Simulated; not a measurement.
(CdS)13/(HgS)5 zinc blende (111) superlattice on Ge (CdS and HgS held in this type, which need not be the stable form)

A (111) superlattice of 13 double layers of CdS and 5 of HgS (both in the zinc blende type), in-plane lattice that of Ge; the cell holds Cd13S18Hg5 (CdS and HgS held in this type, which need not be the stable form).

Level of theory: PBE (plane waves to 420 eV, PAW). No spin–orbit coupling; with elements this heavy it can move edges by tenths of an eV. Its k-point mesh 9×9×1, Fermi–Dirac width 0.01 eV.

- period: 63.39 Å
- in-plane lattice vector: 4.075 Å
- strain of bulk CdS held on this lattice, in plane and along the normal: -2.76 %, then +2.34 %
- strain of bulk HgS held on this lattice, in plane and along the normal: -3.82 %, then +3.37 %
- PBE gap of the superlattice over the mesh and listed points off it: under 0.05 eV, a closing that PBE's small gaps can cause
- slope of the mean potential energy in CdS: +0.5 MV/cm × e
- slope of the mean potential energy in HgS: -1.3 MV/cm × e

```yaml
crystal:
  lattice:
    - [4.07496, 0.00000, 0.00000]
    - [-2.03748, 3.52902, 0.00000]
    - [0.00000, 0.00000, 63.38988]
  atoms:
    - { symbol: Cd, position: [0.00000, 0.00000, 0.00060] }
    - { symbol: S, position: [0.00000, 0.00000, 0.04080] }
    - { symbol: Cd, position: [0.33333, 0.66667, 0.05590] }
    - { symbol: S, position: [0.33333, 0.66667, 0.09606] }
    - { symbol: Cd, position: [0.66667, 0.33333, 0.11113] }
    - { symbol: S, position: [0.66667, 0.33333, 0.15130] }
    - { symbol: Cd, position: [0.00000, 0.00000, 0.16637] }
    - { symbol: S, position: [0.00000, 0.00000, 0.20654] }
    - { symbol: Cd, position: [0.33333, 0.66667, 0.22160] }
    - { symbol: S, position: [0.33333, 0.66667, 0.26178] }
    - { symbol: Cd, position: [0.66667, 0.33333, 0.27684] }
    - { symbol: S, position: [0.66667, 0.33333, 0.31701] }
    - { symbol: Cd, position: [0.00000, 0.00000, 0.33207] }
    - { symbol: S, position: [0.00000, 0.00000, 0.37225] }
    - { symbol: Cd, position: [0.33333, 0.66667, 0.38731] }
    - { symbol: S, position: [0.33333, 0.66667, 0.42748] }
    - { symbol: Cd, position: [0.66667, 0.33333, 0.44254] }
    - { symbol: S, position: [0.66667, 0.33333, 0.48271] }
    - { symbol: Cd, position: [0.00000, 0.00000, 0.49777] }
    - { symbol: S, position: [0.00000, 0.00000, 0.53794] }
    - { symbol: Cd, position: [0.33333, 0.66667, 0.55300] }
    - { symbol: S, position: [0.33333, 0.66667, 0.59316] }
    - { symbol: Cd, position: [0.66667, 0.33333, 0.60823] }
    - { symbol: S, position: [0.66667, 0.33333, 0.64841] }
    - { symbol: Cd, position: [0.00000, 0.00000, 0.66349] }
    - { symbol: S, position: [0.00000, 0.00000, 0.70367] }
    - { symbol: Hg, position: [0.33333, 0.66667, 0.71966] }
    - { symbol: S, position: [0.33333, 0.66667, 0.75998] }
    - { symbol: Hg, position: [0.66667, 0.33333, 0.77608] }
    - { symbol: S, position: [0.66667, 0.33333, 0.81635] }
    - { symbol: Hg, position: [0.00000, 0.00000, 0.83250] }
    - { symbol: S, position: [0.00000, 0.00000, 0.87278] }
    - { symbol: Hg, position: [0.33333, 0.66667, 0.88889] }
    - { symbol: S, position: [0.33333, 0.66667, 0.92919] }
    - { symbol: Hg, position: [0.66667, 0.33333, 0.94524] }
    - { symbol: S, position: [0.66667, 0.33333, 0.98562] }
```
